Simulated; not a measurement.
The parent structure is HfO2 in the fluorite structure (space group Fm-3m, No. 225).

```yaml
crystal:
  lattice:
    - [0.00000, 2.52923, 2.52923]
    - [2.52923, 0.00000, 2.52923]
    - [2.52923, 2.52923, 0.00000]
  atoms:
    - { symbol: Hf, position: [0.00000, 0.00000, 0.00000] }
    - { symbol: O, position: [0.25000, 0.25000, 0.25000] }
    - { symbol: O, position: [0.75000, 0.75000, 0.75000] }
```

All numbers come from r2SCAN, no spin-orbit coupling.

Base values:

The electron mass is 1.1 mₑ along k, 0.76 mₑ across (at X) and the volume per atom is 10.79 Å³. The width of the top valence band comes out as 1.90 eV.

The change: a hydrostatic pressure of 30 GPa.

Q: Estimate the effect on the electron mass.

A: The electron mass changes from 1.1 mₑ along k, 0.76 mₑ across (at X) to 1.1 mₑ along k, 0.72 mₑ across (at X).

Q: What happens to the volume per atom?

A: The volume per atom falls by 0.944 Å³ to 9.84 Å³.

Q: Estimate the effect on the mean gap deformation potential ΔEg/Δln V.

A: The mean gap deformation potential ΔEg/Δln V comes out as -2.6 eV.

Q: What does the calculation give for the width of the top valence band after the change?

A: The width of the top valence band increases by 0.104 eV to 2.01 eV.

Spin-orbit coupling, missing from the scalar runs, can matter with Hf. Load acts through the strain it causes; cell and atoms are relaxed under it. Masses are band curvatures over ±0.01 Å⁻¹ around the edge. Along k means along the line from Γ to the band edge. Whether these cells are dynamically stable was not tested. No other phases were tried under pressure. This is not the structure that HfO2 has at room temperature and ambient pressure.
